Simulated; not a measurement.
Adsorption energy and surface dipole of H2 on the (10-10) surface of alpha quartz (every outer O closed by H; a constructed slab, bottom: O), one in a cell of 28 Å², started at the site 'over O at depth 0.9 Å', worked from the runs' numbers; total energies count from the potentials' own zero.

Host crystal: alpha quartz, with a band gap (PBE, scalar-relativistic without spin-orbit coupling).

Method: PBE with D3(BJ) dispersion (plane waves to 420 eV, PAW).

Model: 29-atom slab, 12.2 Å thick at the start with caps and adatoms under the adsorbate (thin: gaps and levels are the slab's own), 4x4x1 mesh, Fermi-Dirac 0.01 eV, dipole correction, 13 atoms held, the rest relaxed; no symmetry held; no spin, no spin-orbit, no U. At the end no host atom lies within bonding distance. In D3-corrected PBE this state lies 0.05 eV over the lowest of the starts that converged ('top H').

| quantity | value |
|---|---|
| slab with the adsorbate | -13651.429 eV |
| clean slab, same cell and mesh | -13619.611 eV |
| reference, H2(g) | -31.747 eV |
| area of the cell | 27.66 Å² |
| change of the step from the bottom to the top vacuum level | -0.201 eV |

Q: What is the adsorption energy against this reference?

A: E(slab + adsorbate) − E(slab) − E(reference) = -0.07 eV, so in this state the adsorbate is more stable than in the reference, at a coverage of 3.61 a nm².

Q: What dipole does adsorption add to the slab along the outward normal (Helmholtz relation, ε₀ = 0.005526 e/(V·Å))?

A: p = −ε₀·A·ΔV = 0.031 e·Å = 0.15 D; its positive end points to the vacuum, which lowers the vacuum level.
